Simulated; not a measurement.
Base system: CsPbI₃ in the cubic perovskite structure (space group Pm-3m, No. 221; a = 6.3905 Å).

(Cell as relaxed with PBE.)

Levels (PAW): PBE (420 eV, no spin-orbit coupling); r2SCAN (500 eV, spin-orbit coupling left out).

Each level relaxes its own structure.

```json
[
 {"base": "volume per atom", "PBE": "52.20 Å³", "r2SCAN": "50.79 Å³"},
 {"base": "lattice parameter a", "PBE": "6.390 Å", "r2SCAN": "6.333 Å"},
 {"base": "band gap", "PBE": "1.48 eV", "r2SCAN": "1.70 eV"}
]
```

The change: hydrostatic tension (pressure −1 GPa).

```json
[
 {"quantity": "electron mass (degenerate bands, along [100])", "PBE": "0.080, 0.86, 0.86 mₑ (at R)", "r2SCAN": "0.079, 0.86, 0.86 mₑ (at R)"},
 {"quantity": "mean gap deformation potential ΔEg/Δln V", "PBE": "+2.4 eV", "r2SCAN": "+3.0 eV"},
 {"quantity": "hole mass", "PBE": "0.20 mₑ (at R)", "r2SCAN": "0.19 mₑ (at R)"},
 {"quantity": "shift of the gap caused by the change", "PBE": "+0.20 eV", "r2SCAN": "+0.21 eV"}
]
```

PBE's mean gap deformation potential ΔEg/Δln V lies 0.6 eV below r2SCAN's. Neither level is exact; r2SCAN is the comparison here, not a measurement.

With I and Pb present, leaving out spin-orbit coupling can change the band edges. Load acts through the strain it causes; cell and atoms are relaxed under it. Masses are band curvatures over ±0.01 Å⁻¹ around the edge. Whether these cells are dynamically stable was not tested. Many cubic perovskites are stable only at high temperature; tilts and polar distortions were not tested. This is not the structure that CsPbI3 has at room temperature and ambient pressure.
